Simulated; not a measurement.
Consider interstitial Li in TiO2 (Pbca), charge state +1. These are PBE, PAW (plane waves to 420 eV) values and carry that method's errors.

Settings: 96 host sites, the relaxed PBE lattice, the Γ point alone, smearing 0.01 eV, spin-restricted, no image-charge correction. Static, classical nuclei. The charge state is imposed; whether it is stable for some Fermi level was not computed. Sites that were not tried may lie lower.

Barriers: single points on a 2×2×2 k-point mesh shifted by half a step at the bands' geometries.

Relaxed starting cell (atoms counted from 1):

```xyz
97
Lattice="10.3397 0.0000 0.0000 0.0000 9.2579 0.0000 0.0000 0.0000 11.0085" Properties=species:S:1:pos:R:3 pbc="T T T"
Ti     0.6973     3.4327     2.2808
Ti     0.6821     3.4402     7.7363
Ti     5.8643     3.4230     2.2696
Ti     5.8708     3.4506     7.7672
Ti     4.4679     5.7969     3.2642
Ti     4.4476     5.8393     8.7535
Ti     9.6391     5.8267     3.2390
Ti     9.6451     5.8421     8.7478
Ti     1.8721     5.8300     5.0083
Ti     1.8834     5.7242    10.5169
Ti     7.0512     5.8221     5.0130
Ti     7.0728     5.8259    10.5070
Ti     3.2921     3.3742     0.5053
Ti     3.2842     3.4311     5.9931
Ti     8.4096     3.4345     0.4915
Ti     8.4484     3.4354     5.9976
Ti     3.2861     1.1783     3.2414
Ti     3.2844     1.2189     8.6993
Ti     8.4506     1.2010     3.2439
Ti     8.4265     1.1874     8.7417
Ti     1.8904     8.0401     2.2721
Ti     1.8753     8.0617     7.6689
Ti     7.1010     8.0650     2.2731
Ti     7.0466     8.0462     7.7504
Ti     4.5785     8.0066     0.5751
Ti     4.4870     8.0719     5.9866
Ti     9.6528     8.0587     0.4711
Ti     9.6212     8.0691     5.9811
Ti     0.6975     1.2136     4.9913
Ti     0.6242     1.2878    10.4932
Ti     5.8693     1.2138     5.0116
Ti     5.8408     1.1716    10.4860
O      2.3965     2.4950     2.1461
O      2.3851     2.5080     7.6441
O      7.5605     2.5063     2.1597
O      7.5513     2.5057     7.6636
O      2.7790     6.7559     3.3569
O      2.7730     6.8321     8.9014
O      7.9559     6.7597     3.3601
O      7.9522     6.7557     8.8525
O      0.1922     6.7631     4.9000
O      0.2194     6.7785    10.3900
O      5.3641     6.7502     4.9111
O      5.3734     6.7424    10.4158
O      4.9679     2.4788     0.6045
O      4.9709     2.5043     6.1088
O     10.1257     2.4945     0.6235
O     10.1435     2.5028     6.1067
O      4.9808     2.1278     3.3568
O      4.9693     2.1153     8.8649
O     10.1475     2.1322     3.3629
O     10.1268     2.1468     8.8578
O      0.1932     7.1418     2.1426
O      0.1957     7.1260     7.6413
O      5.3929     7.1222     2.1744
O      5.3600     7.1303     7.6669
O      2.8011     7.1051     0.6055
O      2.7796     7.1291     6.1059
O      7.9678     7.1251     0.5916
O      7.9395     7.1302     6.1054
O      2.3869     2.1310     4.9056
O      2.3708     2.1304    10.3968
O      7.5576     2.1325     4.9095
O      7.5231     2.1268    10.4182
O      4.2217     0.0990     4.6879
O      4.1516     0.0485    10.2409
O      9.3782     0.1046     4.6906
O      9.3689     0.1217    10.1988
O      1.0129     9.1368     0.7109
O      0.9450     9.1575     6.2893
O      6.1415     9.1466     0.8037
O      6.1221     9.1558     6.3051
O      3.5433     9.1436     1.9577
O      3.5484     9.1752     7.4193
O      8.7263     9.1644     1.9424
O      8.7000     9.1612     7.4450
O      1.6256     0.1036     3.5482
O      1.6187     0.1228     9.0002
O      6.8134     0.1032     3.5566
O      6.7869     0.0932     9.0595
O      1.6180     4.5054     0.8263
O      1.6313     4.5351     6.3111
O      6.8032     4.5285     0.8080
O      6.7990     4.5313     6.3221
O      3.5346     4.7276     4.6922
O      3.5195     4.7091    10.2008
O      8.7023     4.7270     4.6976
O      8.7093     4.7234    10.1995
O      0.9523     4.7295     3.5677
O      0.9538     4.7236     9.0652
O      6.1212     4.7212     3.5682
O      6.1099     4.7343     9.0668
O      4.2226     4.5254     1.9448
O      4.2059     4.5424     7.4567
O      9.3940     4.5309     1.9470
O      9.3926     4.5388     7.4454
Li     2.3207     8.4287    10.3899
```
Cell charge +1.

End state 1 differs by these moves (Å; atoms that move under 0.08 Å are left out):

```
atom  element     Δx    Δy     Δz
----  -------  -----  ----  -----
10         Ti  -0.01  0.16  -0.01
13         Ti  -0.01  0.16  -0.01
17         Ti   0.01  0.02   0.10
22         Ti   0.01  0.02   0.10
66          O   0.00  0.07   0.06
69          O   0.00  0.07   0.06
97         Li   0.53  1.66   1.24
```

### Question
Predict the forward and backward barriers to end state 1 from PBE, PAW.

### Answer
forward 0.16 eV, backward 0.16 eV; at the saddle point atom 97 has neighbours 2 O at 1.85, O at 2.08, O at 2.09, O at 2.13, O at 2.15 Å. The saddle point's order was not checked, and it lies on a symmetry element of the cell, where a band can be held.

End state 2 differs by these moves (Å; atoms that move under 0.08 Å are left out):

| atom | element | Δx | Δy | Δz |
|---|---|---|---|---|
| 6 | Ti | 0.02 | -0.11 | 0.00 |
| 10 | Ti | 0.01 | 0.12 | 0.00 |
| 18 | Ti | -0.07 | 0.07 | 0.07 |
| 22 | Ti | 0.02 | 0.00 | 0.12 |
| 24 | Ti | 0.12 | -0.04 | -0.07 |
| 25 | Ti | -0.12 | 0.06 | 0.01 |
| 30 | Ti | 0.05 | -0.10 | 0.03 |
| 32 | Ti | 0.03 | 0.05 | 0.08 |
| 44 | O | -0.01 | 0.09 | -0.05 |
| 66 | O | 0.05 | 0.08 | 0.02 |
| 69 | O | -0.07 | 0.03 | 0.10 |
| 74 | O | 0.05 | -0.04 | 0.13 |
| 97 | Li | 2.59 | 0.00 | -1.51 |

### Question
Estimate the forward and backward barriers to end state 2 that PBE, PAW returns for this input.

### Answer
forward 0.71 eV, backward 0.71 eV; at the saddle point atom 97 has neighbours O at 1.75, O at 1.78, O at 2.09, O at 2.13 Å. The saddle point's order was not checked.
